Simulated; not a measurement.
A periodic model of amorphous Al30O49 on fcc Al (111): The frame is taken from a snapshot of dynamics held at 300 K (mean kinetic temperature of the stretch 314 K), run with the CHGNet potential and a short-range wall. O atoms were pushed apart under 1.9 Å during the dynamics, to hinder bonds among them. The film was packed at a set density and make-up, and crystal atoms are held in the hot stages. The stretch lasted under a few ps.

```
CELL_PARAMETERS angstrom
      8.57429     0.00000     0.00000
      0.00000     9.90074     0.00000
      0.00000     0.00000    20.26694
ATOMIC_POSITIONS crystal
  Al 0.97097 0.06622 0.94612
  Al 0.11188 0.39073 0.97254
  Al 0.97850 0.63323 0.01976
  Al 0.17106 0.84281 0.01815
  Al 0.28575 0.11324 0.00763
  Al 0.44172 0.32143 0.00555
  Al 0.31288 0.60435 0.02716
  Al 0.50542 0.81250 0.00948
  Al 0.61711 0.03322 0.96380
  Al 0.80637 0.29856 0.00620
  Al 0.65358 0.56572 0.02128
  Al 0.83728 0.88021 0.03044
  Al 0.16666 0.08334 0.12995
  Al 0.00000 0.33333 0.12995
  Al 0.16666 0.58333 0.12995
  Al 0.00000 0.83333 0.12995
  Al 0.50000 0.08334 0.12995
  Al 0.33333 0.33333 0.12995
  Al 0.50000 0.58333 0.12995
  Al 0.33333 0.83333 0.12995
  Al 0.83333 0.08334 0.12995
  Al 0.66667 0.33333 0.12995
  Al 0.83333 0.58333 0.12995
  Al 0.66667 0.83333 0.12995
  Al 0.00000 0.00000 0.24509
  Al 0.16666 0.25000 0.24509
  Al 0.00000 0.50000 0.24509
  Al 0.16666 0.75001 0.24509
  Al 0.33333 0.00000 0.24509
  Al 0.50000 0.25000 0.24509
  Al 0.33333 0.50000 0.24509
  Al 0.50000 0.75001 0.24509
  Al 0.66667 0.00000 0.24509
  Al 0.83333 0.25000 0.24509
  Al 0.66667 0.50000 0.24509
  Al 0.83333 0.75001 0.24509
  Al 0.93427 0.14211 0.35662
  Al 0.09862 0.38702 0.34445
  Al 0.00551 0.65538 0.36827
  Al 0.17907 0.93906 0.35549
  Al 0.23686 0.18342 0.40561
  Al 0.46291 0.44666 0.37760
  Al 0.32827 0.68201 0.38132
  Al 0.49327 0.96007 0.41910
  Al 0.61802 0.18280 0.35702
  Al 0.78738 0.41543 0.34904
  Al 0.70818 0.67314 0.43256
  Al 0.84051 0.90753 0.38575
  Al 0.36651 0.63089 0.73033
  Al 0.22068 0.86805 0.87994
  Al 0.61658 0.05417 0.69307
  Al 0.83676 0.26306 0.77573
  Al 0.01066 0.36102 0.64695
  Al 0.37173 0.28361 0.71428
  Al 0.43934 0.10739 0.85322
  Al 0.12456 0.42158 0.78762
  Al 0.99635 0.69505 0.80731
  Al 0.26835 0.70363 0.58677
  Al 0.78789 0.97499 0.82813
  Al 0.68071 0.45955 0.67807
  Al 0.72146 0.76808 0.73601
  Al 0.56013 0.72488 0.85286
  Al 0.04886 0.01552 0.62616
  Al 0.67388 0.77940 0.60188
  Al 0.19173 0.46796 0.48013
  Al 0.52312 0.56032 0.53877
  Al 0.72367 0.07663 0.53068
  Al 0.32322 0.96968 0.68000
  Al 0.10159 0.08558 0.79232
  Al 0.06227 0.68035 0.66874
  Al 0.35379 0.11331 0.54040
  Al 0.95910 0.83327 0.53116
  Al 0.53922 0.25635 0.59801
  Al 0.52671 0.39866 0.82061
  Al 0.80211 0.46577 0.88031
  Al 0.90370 0.52023 0.55700
  Al 0.31221 0.55466 0.90912
  Al 0.99426 0.20037 0.51538
  O  0.75928 0.79570 0.82765
  O  0.64047 0.83364 0.40557
  O  0.28786 0.76667 0.67375
  O  0.75830 0.09480 0.76065
  O  0.42656 0.23820 0.80305
  O  0.90739 0.77607 0.44116
  O  0.16245 0.61912 0.42740
  O  0.50375 0.59496 0.43571
  O  0.44771 0.12896 0.39586
  O  0.62378 0.54964 0.85777
  O  0.45374 0.15749 0.94066
  O  0.01106 0.19298 0.60346
  O  0.91582 0.39825 0.94403
  O  0.50114 0.43084 0.72886
  O  0.32196 0.36014 0.43656
  O  0.18192 0.97651 0.95886
  O  0.59188 0.42264 0.59816
  O  0.68863 0.13284 0.61817
  O  0.73318 0.60537 0.51953
  O  0.31330 0.52446 0.54849
  O  0.60435 0.00023 0.86854
  O  0.51086 0.01337 0.50573
  O  0.16231 0.60964 0.74790
  O  0.94083 0.51588 0.81469
  O  0.30308 0.46043 0.83472
  O  0.03565 0.26399 0.80403
  O  0.52236 0.73010 0.76633
  O  0.25130 0.00992 0.60041
  O  0.93346 0.76053 0.72680
  O  0.62547 0.38341 0.97413
  O  0.71790 0.32753 0.83287
  O  0.05615 0.77356 0.87567
  O  0.00445 0.39209 0.50038
  O  0.77506 0.15276 0.95697
  O  0.12240 0.01586 0.71335
  O  0.36233 0.73459 0.87506
  O  0.10712 0.20540 0.96043
  O  0.70905 0.63317 0.66312
  O  0.62655 0.34849 0.40036
  O  0.32862 0.86005 0.40458
  O  0.84947 0.54894 0.40521
  O  0.18765 0.16300 0.49089
  O  0.68063 0.88501 0.67329
  O  0.26588 0.01879 0.83536
  O  0.76586 0.90134 0.54936
  O  0.83319 0.34704 0.70549
  O  0.96375 0.03726 0.85713
  O  0.18384 0.34447 0.70640
  O  0.48191 0.71890 0.57687
```

All values below come from PBE, scalar-relativistic without spin-orbit coupling (plane waves to 420 eV, PAW). Sampling: a 2×2×1 Γ-centred mesh; Fermi-Dirac width 0.1 eV; no spin polarisation.

Problem. What static pressure (without the ions' kinetic part) does the frame have on this sampling and cutoff?

Solution. 3.25 GPa

Problem. Give the forces on the atoms.

Solution. 
```csv
atom,Fx,Fy,Fz
Al1,0.19,0.49,1.13
Al2,0.79,-0.78,0.74
Al3,0.23,0.01,-0.17
Al4,-0.29,-0.46,1.33
Al5,-1.13,0.00,-0.60
Al6,0.76,1.32,-0.28
Al7,0.21,-0.27,-0.27
Al8,0.51,0.04,0.43
Al9,-0.11,0.29,-0.23
Al10,-0.55,0.48,0.38
Al11,-0.14,-0.03,-0.85
Al12,-0.09,0.11,-1.32
Al13,-0.11,-0.12,0.15
Al14,-0.06,-0.14,-0.57
Al15,-0.63,-0.30,1.00
Al16,0.47,-0.19,0.99
Al17,0.18,0.08,-0.54
Al18,-0.14,0.07,-0.02
Al19,-0.05,0.01,0.83
Al20,0.23,-0.01,0.16
Al21,-0.09,0.07,-0.14
Al22,-0.14,-0.20,0.16
Al23,-0.24,-0.17,0.58
Al24,-0.47,-0.12,0.54
Al25,-0.24,-0.22,-0.33
Al26,0.55,-0.59,-0.49
Al27,-0.18,0.66,-0.74
Al28,0.06,-0.11,0.61
Al29,0.09,0.29,-0.46
Al30,-0.52,0.19,-0.79
Al31,0.04,0.02,0.80
Al32,0.05,-0.15,0.14
Al33,0.05,-0.21,0.10
Al34,-0.05,0.03,-0.50
Al35,-0.56,0.58,-0.77
Al36,-0.09,0.07,0.54
Al37,0.59,0.39,0.36
Al38,0.51,-0.49,0.14
Al39,-0.46,0.32,0.34
Al40,-1.12,-0.13,-0.66
Al41,0.92,1.03,-0.69
Al42,-0.73,-0.53,0.29
Al43,0.53,0.40,-0.39
Al44,0.73,-0.54,1.37
Al45,0.99,0.52,-0.16
Al46,0.68,0.00,1.17
Al47,0.48,-0.78,1.18
Al48,-0.58,0.04,-0.93
Al49,0.15,1.12,-0.22
Al50,0.60,0.12,1.58
Al51,-0.24,-0.15,-0.66
Al52,0.54,-2.40,1.37
Al53,0.16,-0.86,-0.05
Al54,2.07,-1.40,-1.16
Al55,0.76,-1.46,2.16
Al56,0.22,1.91,-0.15
Al57,-0.53,-1.42,-1.61
Al58,0.68,-0.65,-1.59
Al59,-1.62,0.37,0.70
Al60,-0.60,0.45,-1.26
Al61,-0.19,-1.68,-1.55
Al62,1.31,0.21,0.68
Al63,-0.38,0.16,-0.70
Al64,-0.33,-0.59,-0.19
Al65,0.42,0.58,0.35
Al66,-0.15,-0.88,-0.63
Al67,-0.94,-1.02,0.23
Al68,0.71,-0.91,0.77
Al69,-0.18,0.96,0.92
Al70,-0.59,-0.12,0.06
Al71,-0.17,-0.30,-0.01
Al72,0.91,-0.70,0.09
Al73,-1.40,-0.89,0.66
Al74,-1.03,0.33,-0.06
Al75,0.24,-0.26,-0.03
Al76,0.22,0.69,-0.61
Al77,-0.57,0.75,0.56
Al78,-0.81,0.96,-0.75
O79,0.27,-0.14,-1.04
O80,0.15,0.91,-0.31
O81,0.21,1.05,0.16
O82,0.27,-0.48,-0.42
O83,-0.13,1.69,-1.71
O84,0.44,0.60,0.59
O85,0.54,-0.94,0.50
O86,-0.09,0.25,0.14
O87,-1.30,-0.98,0.08
O88,-1.04,0.45,0.00
O89,-0.96,-0.14,0.29
O90,0.42,0.87,1.44
O91,-0.64,0.25,-0.48
O92,0.65,2.34,0.65
O93,-0.30,0.37,-1.20
O94,0.24,-1.62,-1.53
O95,0.91,1.62,-0.15
O96,-0.31,0.22,-0.18
O97,-1.21,0.18,0.67
O98,-0.45,0.34,-0.59
O99,-0.17,0.05,-0.19
O100,0.31,-0.16,-0.39
O101,-0.23,-0.91,1.30
O102,0.30,0.63,0.89
O103,0.89,-0.05,-0.57
O104,-0.21,-1.92,-0.14
O105,-0.40,-0.85,-0.69
O106,0.93,0.03,-0.07
O107,-0.10,0.02,1.54
O108,0.34,1.24,0.55
O109,-1.10,0.25,1.21
O110,0.21,0.21,-0.15
O111,0.43,0.36,0.68
O112,1.02,-0.61,-0.18
O113,0.11,0.41,0.18
O114,-0.32,-0.01,-0.11
O115,0.38,0.21,0.67
O116,-0.07,0.38,1.18
O117,0.95,-0.43,-0.59
O118,-0.12,-0.56,0.34
O119,-0.98,0.14,-1.45
O120,0.65,-1.01,0.38
O121,-0.19,0.69,0.65
O122,0.18,-0.59,-0.40
O123,-0.20,-1.25,-0.54
O124,0.04,1.82,-2.69
O125,0.04,-0.37,-0.58
O126,-1.41,0.86,-0.07
O127,0.73,0.71,-0.14
```
(forces in eV/Å)
